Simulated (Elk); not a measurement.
# Input and output of a self-consistent single point for ScCd₃ (P6_3/mmc, 8 atoms in the cell) (Elk)

Method: LDA (PW92), all-electron FP-LAPW, Elk's shipped species files, APW+lo basis with extra local orbitals (Elk).

Input:

```
tasks
  0

tforce
  .true.

rgkmax
  7.5

gmaxvr
  18.0

lmaxapw
  10

lmaxo
  8

nxlo
  2

lorbcnd
  .true.

lradstp
  2

nrmtscf
  2.0

lmaxi
  4

stype
  0

swidth
  0.00367493

maxscl
  100

scale
  12.00764144

avec
    1.0000000000   -0.0000000076    0.0000000000
   -0.4999999934    0.8660254076    0.0000000000
    0.0000000000    0.0000000000    0.7628848207

atoms
  2
  'Sc.in'
  2
  0.3333333333  0.6666666667  0.2500000000    0.0 0.0 0.0
  0.6666666667  0.3333333333  0.7500000000    0.0 0.0 0.0
  'Cd.in'
  6
  0.8341010000  0.6682010000  0.2500000000    0.0 0.0 0.0
  0.1659010000  0.3318010000  0.7500000000    0.0 0.0 0.0
  0.1659010000  0.8341010000  0.7500000000    0.0 0.0 0.0
  0.8341010000  0.1659010000  0.2500000000    0.0 0.0 0.0
  0.3318010000  0.1659010000  0.2500000000    0.0 0.0 0.0
  0.6682010000  0.8341010000  0.7500000000    0.0 0.0 0.0

ngridk
  4 4 5
```

Output (repeated stretches shortened):

```
│ Elk code version 10.2.4 │

All units are atomic (Hartree, Bohr, etc.)

│ Ground-state run starting from atomic densities │

Lattice vectors :
   12.00764144     -0.9125807494E-07   0.000000000
  -6.003820641       10.39892257       0.000000000
   0.000000000       0.000000000       9.160447387

Unit cell volume      :    1143.833307
Brillouin zone volume :   0.2168587084

Muffin-tin inner radius fraction :   0.1000000000E-01

Nuclei treated as point charges

Species :    1 (Sc)
 parameters loaded from : Sc.in
 name : scandium
 nuclear charge    :   -21.00000000
 electronic charge :    21.00000000
 atomic mass :    81949.61066
 muffin-tin radius :    2.400000000
 number of radial points in muffin-tin :    999
 atomic positions (lattice), magnetic fields (Cartesian) :
   1 :   0.00000000  0.00000000  0.00000000    0.00000000  0.00000000  0.00000000
   2 :   0.33333333  0.66666667  0.50000000    0.00000000  0.00000000  0.00000000

Species :    2 (Cd)
 parameters loaded from : Cd.in
 name : cadmium
 nuclear charge    :   -48.00000000
 electronic charge :    48.00000000
 atomic mass :    204912.7175
 muffin-tin radius :    2.600000000
 number of radial points in muffin-tin :   1199
 atomic positions (lattice), magnetic fields (Cartesian) :
   1 :   0.50076767  0.00153433  0.00000000    0.00000000  0.00000000  0.00000000
   2 :   0.83256767  0.66513433  0.50000000    0.00000000  0.00000000  0.00000000
   3 :   0.83256767  0.16743433  0.50000000    0.00000000  0.00000000  0.00000000
   4 :   0.50076767  0.49923433  0.00000000    0.00000000  0.00000000  0.00000000
   5 :   0.99846767  0.49923433  0.00000000    0.00000000  0.00000000  0.00000000
   6 :   0.33486767  0.16743433  0.50000000    0.00000000  0.00000000  0.00000000

Total number of atoms per unit cell :    8

Spin treatment :
 spin-unpolarised

Number of Bravais lattice symmetries :   24
Number of crystal symmetries         :    8
   [... lines left out ...]
 potential will be trimmed for |G| > 2 gkmax
Constant for pseudocharge density :   12
Radial integration step length :    2

G-vector grid sizes :     70    70    54
Number of G-vectors :   112637

Maximum angular momentum used for
 APW functions                      :   10
 outer part of muffin-tin           :    8
 inner part of muffin-tin           :    4

Total nuclear charge    :   -330.0000000
Total core charge       :    200.0000000
Total valence charge    :    130.0000000
Total excess charge     :    0.000000000
Total electronic charge :    330.0000000

Effective Wigner radius, rₛ :   0.9388295046

Number of empty states         :   32
Total number of valence states :   97
Total number of core states    :  200

Conduction state local-orbitals added automatically
Total number of local-orbitals :  904

Exchange-correlation functional :      3     0     0
 Perdew-Wang/Ceperley-Alder, Phys. Rev. B 45, 13244 (1992)
 gradient requirement :    0
 local density approximation (LDA)

Smearing type :    0
 Gaussian
Smearing width :   0.3674930000E-02
Effective electronic temperature (K) :    1160.451112

Mixing type :    3
 Broyden mixing, J. Phys. A: Math. Gen. 17, L317 (1984)

Kohn-Sham potential initialised from atomic data
│ Self-consistent loop started │
│ Loop number : 1 │
 total energy                :     -35057.8224574
│ Loop number : 2 │
 total energy                :     -35058.9600423
RMS change in Kohn-Sham potential (target) :   0.9675946467E-01 (  0.1000000000E-05)
Absolute change in total energy (target)   :    1.137584866     (  0.1000000000E-03)
│ Loop number : 3 │
 total energy                :     -35069.8758429
RMS change in Kohn-Sham potential (target) :   0.6059206538E-01 (  0.1000000000E-05)
Absolute change in total energy (target)   :    11.20019679     (  0.1000000000E-03)
│ Loop number : 4 │
 total energy                :     -35070.7705846
RMS change in Kohn-Sham potential (target) :   0.5310145170E-01 (  0.1000000000E-05)
Absolute change in total energy (target)   :    3.694790918     (  0.1000000000E-03)
│ Loop number : 5 │
 total energy                :     -35073.2630717
RMS change in Kohn-Sham potential (target) :   0.2997968723E-01 (  0.1000000000E-05)
Absolute change in total energy (target)   :    3.416184887     (  0.1000000000E-03)
   [... lines left out ...]
Absolute change in total energy (target)   :   0.6115942863E-01 (  0.1000000000E-03)
│ Loop number : 11 │
 total energy                :     -35071.0162038
RMS change in Kohn-Sham potential (target) :   0.1245798463E-04 (  0.1000000000E-05)
Absolute change in total energy (target)   :   0.3163146282E-01 (  0.1000000000E-03)
│ Loop number : 12 │
 total energy                :     -35071.0170686
RMS change in Kohn-Sham potential (target) :   0.3729309436E-05 (  0.1000000000E-05)
Absolute change in total energy (target)   :   0.8772728717E-02 (  0.1000000000E-03)
│ Loop number : 13 │
 total energy                :     -35071.0160013
RMS change in Kohn-Sham potential (target) :   0.2435936705E-05 (  0.1000000000E-05)
Absolute change in total energy (target)   :   0.1125868708E-02 (  0.1000000000E-03)
│ Loop number : 14 │
 total energy                :     -35071.0156596
RMS change in Kohn-Sham potential (target) :   0.2324262583E-06 (  0.1000000000E-05)
Absolute change in total energy (target)   :   0.6020360888E-04 (  0.1000000000E-03)
Convergence targets achieved

│ Loop number : 15 │

Energies :
 Fermi                       :     0.236955865023
 sum of eigenvalues          :     -21025.2019696
 electron kinetic            :      36698.6553213
 core electron kinetic       :      35465.0514101
 Coulomb                     :     -70796.9867999
 Coulomb potential           :     -56434.3207967
 nuclear-nuclear             :     -3193.36477899
 electron-nuclear            :     -78772.9232451
 Hartree                     :      11169.3012242
 Madelung                    :     -42579.8264016
 xc potential                :     -1289.53649424
 exchange                    :     -941.804133673
 correlation                 :     -30.8800142324
 total energy                :     -35071.0156265

Density of states at Fermi energy :    215.4302692
 (states/Hartree/unit cell)

Estimated indirect band gap :   0.2222393575E-02
 from k-point     17 to k-point      3
Estimated direct band gap   :   0.1117459031E-01
 at k-point      3

Charges :
 core                        :    200.0000000
 valence                     :    130.0000000
 interstitial                :    11.45248046
 muffin-tins (core leakage)
  species :    1 (Sc)
   atom    1                 :    19.07735149     (  0.3484858624E-08)
   atom    2                 :    19.07735149     (  0.3484858624E-08)
  species :    2 (Cd)
   atom    1                 :    46.73202126     (  0.2478887868E-03)
   atom    2                 :    46.73236577     (  0.2478989616E-03)
   atom    3                 :    46.73202125     (  0.2478989616E-03)
   atom    4                 :    46.73202125     (  0.2478989616E-03)
   atom    5                 :    46.73236577     (  0.2478989616E-03)
   atom    6                 :    46.73202126     (  0.2478887868E-03)
 total in muffin-tins        :    318.5475195
 total calculated charge     :    330.0288390
 total charge                :    330.0000000
 error                       :   0.2883897515E-01

│ Self-consistent loop stopped │

Forces :
 species :    1 (Sc)
  atom :    1
   Hellmann-Feynman          :    -0.00091500   -0.00052828    0.00000000
   [... lines left out ...]
  atom :    2
   Hellmann-Feynman          :    -0.00118495    0.16569188    0.00000000
   IBS                       :     0.00123823   -0.16541321    0.00000000
   total force               :     0.00005329    0.00027867    0.00000000
   total magnitude           :     0.00028372
  atom :    3
   Hellmann-Feynman          :     0.14290090   -0.08387213    0.00000000
   IBS                       :    -0.14263293    0.08377895    0.00000000
   total force               :     0.00026798   -0.00009318    0.00000000
   total magnitude           :     0.00028372
  atom :    4
   Hellmann-Feynman          :    -0.14593515    0.07820251    0.00000000
   IBS                       :     0.14568838   -0.07812736    0.00000000
   total force               :    -0.00024677    0.00007515    0.00000000
   total magnitude           :     0.00025796
  atom :    5
   Hellmann-Feynman          :     0.14198434    0.08197470    0.00000000
   IBS                       :    -0.14176438   -0.08184770    0.00000000
   total force               :     0.00021996    0.00012699    0.00000000
   total magnitude           :     0.00025398
  atom :    6
   Hellmann-Feynman          :    -0.14162568   -0.08176762    0.00000000
   IBS                       :     0.14145315    0.08166801    0.00000000
   total force               :    -0.00017254   -0.00009961    0.00000000
   total magnitude           :     0.00019923
```

The run converged in 15 iterations. The count includes the last loop, which Elk runs after its targets are met.

The starting cell comes from a database of computed structures (which also holds hypothetical and non-ambient phases and stackings), without a prior relaxation at this level. Values depend on the basis (sphere radii, cutoffs, local orbitals), which need not be converged. The log's line on a gap gives a spacing of levels on this mesh, which the program prints for metals too. The total forces are at the level of numerical noise: in P6_3/mmc those on Sc vanish by symmetry, yet the run gives up to 0.00025 Ha/bohr there, about as much as on Cd. Rounded coordinates also make Elk find only 8 of the crystal's 24 symmetries.

Cost on one core of a shared machine: roughly 8 min.
